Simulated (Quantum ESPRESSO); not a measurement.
A user runs Quantum ESPRESSO on Mg2NiH4 (P1, 14 atoms in the cell) and asks whether the run is sound. The aim is a self-consistent single point with DFT, LDA (PZ), plane waves, GBRV 1.5 ultrasoft (LDA) pseudopotentials.

Cell that was meant: a = 4.4311 Å, b = 4.4311 Å, c = 6.5767 Å, α = 90.37°, β = 90.37°, γ = 91.88°.

Part of the input:

```fortran
    ibrav = 0
    nat = 14
    ntyp = 3
    ecutwfc = 25
    ecutrho = 200
    occupations = 'smearing'
    smearing = 'fd'
    degauss = 0.0036749
```

Output, abridged:

```
     G-vector sticks info
     --------------------
     sticks:   dense  smooth     PW     G-vecs:    dense   smooth      PW
   [... lines left out ...]
        k(    1) = (   0.0000000   0.0000000   0.0000000), wk =   0.0138889
        k(    2) = (   0.0000000   0.0000000   0.1684468), wk =   0.0277778
        k(    3) = (   0.0000000   0.0000000  -0.3368935), wk =   0.0138889
   [... 73 lines left out ...]

     Dense  grid:    41539 G-vectors     FFT dimensions: (  40,  40,  60)

     Smooth grid:    14713 G-vectors     FFT dimensions: (  27,  27,  40)

     Initial potential from superposition of free atoms

     starting charge      78.7991, renormalised to      84.0000
     Self-consistent Calculation

     iteration #  1     ecut=    25.00 Ry     beta= 0.70

---- Real-time Memory Report at c_bands before calling an iterative solver
           191 MiB given to the printing process from OS
           142 MiB allocation reported by mallinfo(arena+hblkhd)
------------------

     total energy              =   -1139.11517102 Ry
     estimated scf accuracy    <      77.94288087 Ry

     iteration #  2     ecut=    25.00 Ry     beta= 0.70

---- Real-time Memory Report at c_bands before calling an iterative solver
   [... lines left out ...]

---- Real-time Memory Report at c_bands before calling an iterative solver
           315 MiB given to the printing process from OS
           163 MiB allocation reported by mallinfo(arena+hblkhd)
------------------

     total energy              =   -1194.14273191 Ry
     estimated scf accuracy    <          4.2E-09 Ry

     iteration # 17     ecut=    25.00 Ry     beta= 0.70

---- Real-time Memory Report at c_bands before calling an iterative solver
           315 MiB given to the printing process from OS
           163 MiB allocation reported by mallinfo(arena+hblkhd)
------------------
     End of self-consistent calculation

     the Fermi energy is     7.3477 ev

!    total energy              =   -1194.14273191 Ry
     estimated scf accuracy    <          6.7E-12 Ry
     smearing contrib. (-TS)   =      -0.00118624 Ry
     internal energy E=F+TS    =   -1194.14154566 Ry

     convergence has been achieved in  17 iterations

     Forces acting on atoms (cartesian axes, Ry/au):

     atom    1 type  1   force =    -0.00101924    0.00232526   -0.00384731
     atom    2 type  1   force =    -0.00036798   -0.00215868    0.00162965
     atom    3 type  1   force =    -0.00180440    0.00391071    0.00228542
     atom    4 type  1   force =     0.00043295    0.00090636   -0.00452974
   [... lines left out ...]

     Total force =     0.055052     Total SCF correction =     0.000010

          total   stress  (Ry/bohr**3)                   (kbar)     P=    -1759.65
  -0.01183618   0.00000980  -0.00001042        -1741.16        1.44       -1.53
   0.00000980  -0.01203930   0.00000408            1.44    -1771.04        0.60
  -0.00001042   0.00000408  -0.01201011           -1.53        0.60    -1766.75

   JOB DONE.
```

### Question
Is this run sound? If not, what is wrong?

### Answer
The run is not sound. The fault is a plane-wave cutoff that is far too low: `ecutwfc` is read in Ry, and the 25 was probably meant in Ha (50 Ry), though the output alone can't tell such a slip of units from a cutoff simply set too low. A bare number is read in the key's own unit, and eV, Ry (13.6 eV) and Ha (27.2 eV) lie far apart, so the setting ends up far from the one that was meant. To fix it, convert the value to the unit that the key expects. The run converged in 17 iterations without an error; against the sound input the free energy goes up by 1.86 eV/atom, the pressure goes from -3.61 to -176.0 GPa and the largest force goes from 0.854 to 0.832 eV/Å.

An input that runs soundly differs in these lines (not the only fix; some lines may just follow from the change or write a value another way):
```diff
-    ecutwfc = 25
-    ecutrho = 200
+    ecutwfc = 50
+    ecutrho = 400
```

With that input, the run converged in 17 iterations: free energy E − TS -16273.2134 eV; Fermi level (on the code's own zero) 7.40 eV; pressure -3.61 GPa; largest force (vector length) 0.854 eV/Å (DFT, LDA (PZ), plane waves, GBRV 1.5 ultrasoft (LDA) pseudopotentials).

On the sound input: the starting cell comes from a database of computed structures (which also holds hypothetical and non-ambient phases and stackings), without a prior relaxation at this level. Its atoms were displaced at random from the sites of space group no. 12. Spin polarisation is off. With a pressure of about -4 GPa the cell is away from its equilibrium volume at this level.
